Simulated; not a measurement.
The parent structure is Pt in the fcc (Cu type) structure (space group Fm-3m, No. 225; a = 3.940 Å). Axes: x, y, z lie along the cube axes.

Method: r2SCAN/PAW, spin-orbit coupling left out.

Strains are applied to the cell and any free atomic positions relax; under biaxial strain the out-of-plane vector relaxes too.

One change was made to it. Results:

The shortest interatomic distance falls by 0.065 Å (2.786 Å → 2.721 Å); the energy increases by 14 meV/atom; the pressure (mean of the normal stresses, compression positive) goes from zero to 4.4 GPa.

Q: What was done to the base?
A) biaxial strain −2.33 %, plane normal [001], relaxed out of plane
B) biaxial strain −4.03 %, plane normal [001], relaxed out of plane
C) biaxial strain −0.94 %, plane normal [110], relaxed out of plane

A: A, biaxial strain −2.33 %, plane normal [001], relaxed out of plane. For comparison, the energy relative to the base in the other runs: biaxial strain −0.94 %, plane normal [110], relaxed out of plane gives +2.0 meV/atom; biaxial strain −4.03 %, plane normal [001], relaxed out of plane gives +45 meV/atom.

Without a gap, meshes like the base's 20×20×20 leave anisotropic stresses uncertain by several tenths of a GPa, and small strain energies with them. Whether these cells are dynamically stable was not tested. The final runs are not spin-polarised.
